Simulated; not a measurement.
Step 1 of the relaxation of H interstitial in fcc Cu, charge 0: positions (Å) and forces (eV/Å). All values below come from PBE, PAW (plane waves to 420 eV). 6×6×6 shifted k-points, no spin polarisation. The relaxation began from host sites. No random moves were made, so the site's symmetry is held. Other starts of this defect can end lower.

```
33
Lattice="7.2600 0.0000 0.0000 0.0000 7.2600 0.0000 0.0000 0.0000 7.2600" Properties=species:S:1:pos:R:3:forces:R:3 pbc="T T T"
Cu     0.0000     0.0000     0.0000   -0.0668   -0.0668   -0.0668
Cu     0.0000     1.8150     1.8150   -0.4680    0.0000    0.0000
Cu     1.8150     0.0000     1.8150    0.0000   -0.4680    0.0000
Cu     1.8150     1.8150     0.0000    0.0000    0.0000   -0.4680
Cu     0.0000     0.0000     3.6300   -0.0668   -0.0668    0.0668
Cu     0.0000     1.8150     5.4450   -0.0068    0.0000    0.0000
Cu     1.8150     0.0000     5.4450    0.0000   -0.0068    0.0000
Cu     1.8150     1.8150     3.6300    0.0000    0.0000    0.4680
Cu     0.0000     3.6300     0.0000   -0.0668    0.0668   -0.0668
Cu     0.0000     5.4450     1.8150   -0.0068    0.0000    0.0000
Cu     1.8150     3.6300     1.8150    0.0000    0.4680    0.0000
Cu     1.8150     5.4450     0.0000    0.0000    0.0000   -0.0068
Cu     0.0000     3.6300     3.6300   -0.0668    0.0668    0.0668
Cu     0.0000     5.4450     5.4450   -0.0081    0.0000    0.0000
Cu     1.8150     3.6300     5.4450    0.0000    0.0068    0.0000
Cu     1.8150     5.4450     3.6300    0.0000    0.0000    0.0068
Cu     3.6300     0.0000     0.0000    0.0668   -0.0668   -0.0668
Cu     3.6300     1.8150     1.8150    0.4680    0.0000    0.0000
Cu     5.4450     0.0000     1.8150    0.0000   -0.0068    0.0000
Cu     5.4450     1.8150     0.0000    0.0000    0.0000   -0.0068
Cu     3.6300     0.0000     3.6300    0.0668   -0.0668    0.0668
Cu     3.6300     1.8150     5.4450    0.0068    0.0000    0.0000
Cu     5.4450     0.0000     5.4450    0.0000   -0.0081    0.0000
Cu     5.4450     1.8150     3.6300    0.0000    0.0000    0.0068
Cu     3.6300     3.6300     0.0000    0.0668    0.0668   -0.0668
Cu     3.6300     5.4450     1.8150    0.0068    0.0000    0.0000
Cu     5.4450     3.6300     1.8150    0.0000    0.0068    0.0000
Cu     5.4450     5.4450     0.0000    0.0000    0.0000   -0.0081
Cu     3.6300     3.6300     3.6300    0.0668    0.0668    0.0668
Cu     3.6300     5.4450     5.4450    0.0081    0.0000    0.0000
Cu     5.4450     3.6300     5.4450    0.0000    0.0081    0.0000
Cu     5.4450     5.4450     3.6300    0.0000    0.0000    0.0081
H      1.8150     1.8150     1.8150    0.0000    0.0000    0.0000
```

The cell's energy here lies 0.059 eV above the relaxed end, reached after 4 steps.
